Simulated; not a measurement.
# Au, response to strain

The reference is Au in the fcc (Cu type) structure (space group Fm-3m, No. 225; a = 4.124 Å). Axes: x, y, z lie along the cube axes.

Strains are applied to the cell and any free atomic positions relax; under biaxial strain the out-of-plane vector relaxes too; under stress the whole cell relaxes.

All numbers come from r2SCAN, PAW, 500 eV (spin-orbit coupling left out).

Notes on the quantities. pressure: mean of the normal stresses, compression positive.

| case | space group | volume per atom | pressure |
|---|---|---|---|
| base | Fm-3m (No. 225) | 17.54 Å³ | 0.0 GPa |
| biaxial strain +2.67 %, plane normal [001], relaxed out of plane | I4/mmm (No. 139) | 17.59 Å³ | -0.4 GPa |
| biaxial strain −0.76 %, plane normal [110], relaxed out of plane | Immm (No. 71) | 17.54 Å³ | 0.0 GPa |
| biaxial strain +2.61 %, plane normal [111], relaxed out of plane | R-3m (No. 166) | 17.79 Å³ | -1.4 GPa |
| isotropic strain −1.51 % | Fm-3m (No. 225) | 16.75 Å³ | 7.9 GPa |
| isotropic strain +4.17 % | Fm-3m (No. 225) | 19.82 Å³ | -12.9 GPa |
| uniaxial strain ε_xx = +1.12 % | I4/mmm (No. 139) | 17.73 Å³ | -1.6 GPa |
| uniaxial strain ε_xx = +5.99 % | I4/mmm (No. 139) | 18.59 Å³ | -7.3 GPa |
| uniaxial strain ε_zz = +0.20 % | I4/mmm (No. 139) | 17.57 Å³ | -0.3 GPa |
| uniaxial stress, 0.5 GPa compression along x | I4/mmm (No. 139) | 17.53 Å³ | – |

Without a gap, meshes like the base's 19×19×19 leave anisotropic stresses uncertain by several tenths of a GPa, and small strain energies with them. Stability under load was not tested beyond the relaxation.
